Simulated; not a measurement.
Start of a relaxation of Cu(In,Ga)Te2 alloy cell Cu2GaInTe4 (chalcopyrite start), prepared with a machine-learned potential:

```xyz
16
Lattice="6.1879 0.0000 0.0000 0.0000 6.1883 0.0000 0.0000 0.0000 12.3823" Properties=species:S:1:pos:R:3 pbc="T T T"
Cu     0.0000     0.0000    -0.0795
Cu     3.0939     3.0941     6.2578
Cu     0.0000     3.0941     3.1751
Cu     3.0939     0.0000     9.2200
Ga     0.0000     0.0000     6.2606
In     3.0939     3.0942    -0.0637
In     3.0939     0.0000     3.1593
Ga     0.0000     3.0942     9.2173
Te     1.6398     1.5471     7.7389
Te     4.8679     4.6412     1.5478
Te     4.7149     1.3986    10.6801
Te     1.4730     4.4927     4.7977
Te     1.3200     1.5471     1.5478
Te     4.5481     4.6412     7.7389
Te     4.7149     1.6956     4.7977
Te     1.4730     4.7897    10.6801
```

Computed with PBE (plane waves to 420 eV, PAW). No spin–orbit coupling. Its k-point mesh 4×4×2, Fermi–Dirac width 0.01 eV.

Held fixed: nothing of the cell; free forces relaxed under 0.03 eV/Å.

**Question.** What does it relax into, and how much energy is released?

**Answer.** The energy falls by 0.020 eV, and the end has space group P222_1, which the start had and the run cannot lower.

```xyz
16
Lattice="6.1942 0.0000 0.0000 0.0000 6.1885 0.0000 0.0000 0.0000 12.4212" Properties=species:S:1:pos:R:3 pbc="T T T"
Cu     0.0000     0.0000    -0.0658
Cu     3.0971     3.0942     6.2683
Cu     0.0000     3.0942     3.1711
Cu     3.0971     0.0000     9.2582
Ga     0.0000     0.0000     6.2633
In     3.0971     3.0942    -0.0458
In     3.0971     0.0000     3.1511
Ga     0.0000     3.0942     9.2631
Te     1.6374     1.5471     7.7632
Te     4.8626     4.6414     1.5526
Te     4.7019     1.4019    10.7518
Te     1.4923     4.4961     4.7747
Te     1.3316     1.5471     1.5526
Te     4.5568     4.6414     7.7632
Te     4.7019     1.6923     4.7747
Te     1.4923     4.7866    10.7518
```
